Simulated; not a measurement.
A periodic model of amorphous Ti20O37N2: The frame is taken from the quench, at a set temperature of 300 K (mean kinetic temperature of the stretch 336 K), run with the CHGNet potential and a short-range wall. O and N atoms were pushed apart under 1.9 Å during the dynamics, to hinder bonds among them. The volume is set by the preparation, not predicted. It is a model cell: composition and starting density were chosen by hand, and all elements were melted together. The stretch lasted under a few ps.

```
CELL_PARAMETERS angstrom
      8.96344     0.00000     0.00000
      0.00000     8.96344     0.00000
      0.00000     0.00000     8.96344
ATOMIC_POSITIONS crystal
  Ti 0.83374 0.28665 0.04448
  Ti 0.99241 0.25611 0.42289
  Ti 0.36722 0.34233 0.59879
  Ti 0.30792 0.57018 0.34508
  Ti 0.83073 0.56275 0.87425
  Ti 0.15802 0.66716 0.67858
  Ti 0.46215 0.57953 0.90572
  Ti 0.47452 0.88552 0.40166
  Ti 0.83901 0.89051 0.08569
  Ti 0.13662 0.47415 0.01177
  Ti 0.13358 0.08210 0.63414
  Ti 0.45452 0.22763 0.09607
  Ti 0.60614 0.27251 0.38834
  Ti 0.04995 0.82848 0.36385
  Ti 0.76393 0.16782 0.69019
  Ti 0.12192 0.10256 0.07192
  Ti 0.83038 0.60474 0.47103
  Ti 0.66302 0.65358 0.21749
  Ti 0.60467 0.80722 0.68688
  Ti 0.37568 0.97862 0.82319
  O  0.05481 0.01483 0.45092
  O  0.29110 0.14472 0.18057
  O  0.18572 0.88164 0.68701
  O  0.99306 0.24927 0.22911
  O  0.45708 0.48678 0.73359
  O  0.44622 0.92587 0.60149
  O  0.97124 0.14998 0.72402
  O  0.26083 0.55139 0.54203
  O  0.37915 0.41214 0.02951
  O  0.68859 0.49953 0.35757
  O  0.42057 0.37885 0.38340
  O  0.64366 0.78045 0.46896
  O  0.24053 0.62518 0.88363
  O  0.00356 0.54168 0.77814
  O  0.66013 0.26612 0.16853
  O  0.32798 0.15527 0.71108
  O  0.10569 0.27863 0.96266
  O  0.25921 0.78790 0.37868
  O  0.95083 0.44850 0.46816
  O  0.71385 0.97731 0.72662
  O  0.72358 0.60812 0.68849
  O  0.18377 0.26919 0.52332
  O  0.56429 0.26295 0.58730
  O  0.50103 0.11138 0.94356
  O  0.45896 0.68014 0.26259
  O  0.52145 0.08149 0.35095
  O  0.79326 0.19013 0.48226
  O  0.63879 0.56278 0.02409
  O  0.92184 0.48521 0.05122
  O  0.03288 0.92962 0.16979
  O  0.99846 0.72468 0.55227
  O  0.16911 0.53690 0.20530
  O  0.19938 0.96889 0.93785
  O  0.76267 0.32364 0.85102
  O  0.84091 0.76316 0.93267
  O  0.87961 0.08983 0.00807
  O  0.65632 0.87255 0.17757
  N  0.48280 0.79222 0.86338
  N  0.87415 0.71284 0.27348
```

Computed with PBE, scalar-relativistic without spin-orbit coupling (plane waves to 420 eV, PAW). Sampling: the zone centre alone; Fermi-Dirac width 0.02 eV; no spin polarisation.

Task: What static pressure (without the ions' kinetic part) does the frame have on this sampling and cutoff?

Result: 0.81 GPa

Task: Give the DFT forces beside those of the CHGNet potential, and the mean absolute difference of the components.

Result: 
```tsv
atom	Fx	Fy	Fz	Fx CHGNet	Fy CHGNet	Fz CHGNet
Ti1	-0.33	-0.85	0.48	-0.27	-0.59	0.34
Ti2	-0.19	0.25	-0.52	0.00	-0.22	-0.02
Ti3	1.06	0.02	0.65	1.04	0.09	0.53
Ti4	0.47	0.33	-2.00	0.48	0.20	-1.38
Ti5	-0.99	0.99	-1.44	-1.34	0.58	-1.11
Ti6	-1.07	1.35	1.63	-0.90	0.86	1.41
Ti7	-1.45	-0.07	0.41	-0.88	-0.07	0.03
Ti8	0.84	0.07	-0.72	0.42	0.14	-0.83
Ti9	-0.18	-0.01	1.11	-0.10	0.05	0.50
Ti10	0.56	0.69	-1.14	0.59	0.54	-0.95
Ti11	1.35	-1.31	0.78	1.01	-0.86	0.73
Ti12	0.16	0.22	-0.55	0.32	0.54	-0.27
Ti13	0.45	-0.60	-0.21	0.17	-0.33	-0.47
Ti14	-0.03	0.42	-0.91	0.35	0.10	-0.55
Ti15	-0.04	0.18	0.81	-0.24	0.47	0.81
Ti16	0.10	-1.25	0.22	-0.05	-0.94	-0.06
Ti17	-0.33	1.15	0.51	-0.47	0.96	0.81
Ti18	0.38	0.72	-1.05	0.32	0.48	-1.22
Ti19	1.56	-0.72	0.26	1.24	-0.61	0.46
Ti20	-0.68	-0.51	1.46	-0.59	-0.27	0.96
O21	-0.37	1.08	0.36	-0.51	0.77	-0.04
O22	-0.54	-0.05	-0.26	-0.45	-0.17	-0.02
O23	0.22	-0.58	0.07	0.26	-0.56	-0.02
O24	-0.32	-0.24	-0.32	-0.26	-0.13	-0.65
O25	-0.36	-0.96	-0.76	-0.40	-0.76	-0.44
O26	0.24	-0.63	-0.28	0.36	-0.70	-0.15
O27	-0.76	0.16	-0.92	-0.51	-0.03	-0.71
O28	-0.24	-0.42	1.66	-0.26	-0.29	1.32
O29	-0.25	-0.40	0.15	-0.22	-0.46	0.17
O30	-0.59	-0.88	0.20	-0.38	-0.94	0.05
O31	-0.28	0.35	-0.13	-0.45	0.42	0.00
O32	-0.72	0.13	-0.11	-0.38	0.12	-0.07
O33	-0.45	-0.92	0.47	-0.49	-0.56	0.36
O34	1.23	0.10	-0.14	1.43	-0.03	-0.07
O35	0.20	0.17	-0.33	0.28	0.14	-0.41
O36	-0.74	0.73	-0.13	-0.83	0.64	0.01
O37	0.14	0.85	-0.28	0.03	0.79	-0.14
O38	-0.97	0.44	0.33	-0.91	0.62	0.20
O39	0.36	-0.81	0.12	0.32	-0.44	0.07
O40	0.07	0.61	-0.19	0.10	0.26	-0.15
O41	0.08	1.14	-0.28	-0.03	1.02	-0.32
O42	-1.31	-0.56	-0.66	-1.03	-0.47	-0.58
O43	0.21	-0.12	1.51	0.22	-0.12	1.29
O44	-0.75	-0.31	-0.23	-0.58	-0.44	-0.22
O45	0.62	-0.31	-0.12	0.71	0.07	-0.08
O46	-0.21	-0.03	0.02	-0.12	-0.36	-0.08
O47	0.83	0.15	-0.53	0.84	0.09	-0.51
O48	0.40	0.32	0.33	0.38	0.31	0.41
O49	0.21	-0.75	0.47	0.43	-0.63	0.23
O50	0.24	-0.35	0.93	-0.02	-0.60	1.00
O51	-0.21	0.16	-0.78	-0.35	0.30	-0.81
O52	0.07	-0.07	0.29	-0.08	-0.12	0.16
O53	1.11	1.16	0.19	0.91	1.09	0.26
O54	0.15	0.11	0.19	0.08	-0.03	0.08
O55	0.27	-0.05	-0.17	0.29	0.16	-0.01
O56	-0.35	-0.18	0.21	-0.26	-0.24	0.27
O57	0.42	-0.36	-0.71	0.36	-0.35	-0.22
N58	0.51	0.16	-1.20	0.33	0.18	-1.01
N59	0.20	0.07	1.26	0.13	0.36	1.11
```
(forces in eV/Å)
Mean absolute difference 0.168 eV/Å against an r.m.s. DFT component of 0.67 eV/Å.
